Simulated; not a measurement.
Consider MnSi (space group P2_13, No. 198; ferromagnetic).

```
MnSi
1.0
    4.47132     0.00000     0.00000
    0.00000     4.47132     0.00000
    0.00000     0.00000     4.47132
Mn Si
4 4
Direct
  0.13707   0.13707   0.13707
  0.63707   0.36293   0.86293
  0.86293   0.63707   0.36293
  0.36293   0.86293   0.63707
  0.84536   0.84536   0.84536
  0.34536   0.65464   0.15464
  0.15464   0.34536   0.65464
  0.65464   0.15464   0.34536
```

The values are results of Kohn–Sham DFT with the PBEsol functional, run with PAW and 420 eV plane waves, no spin-orbit coupling, earlier PAW set, not measurements.

Before the change:

| Item | Result |
|---|---|
| Volume per atom | 11.17 Å³ |

Perturbation: spin polarisation is switched off and the cell is relaxed again.

Task: How does this affect the energy relative to the base?

Result: The energy increases by 0.02 eV/atom.

Task: Predict the new volume per atom.

Result: The volume per atom falls by 0.119 Å³ (11.17 Å³ → 11.06 Å³).

Other magnetic orders, which the real material may have, were not ruled out. No phonon test of stability was made. Spin-polarised in the final run: base; the other runs are not.
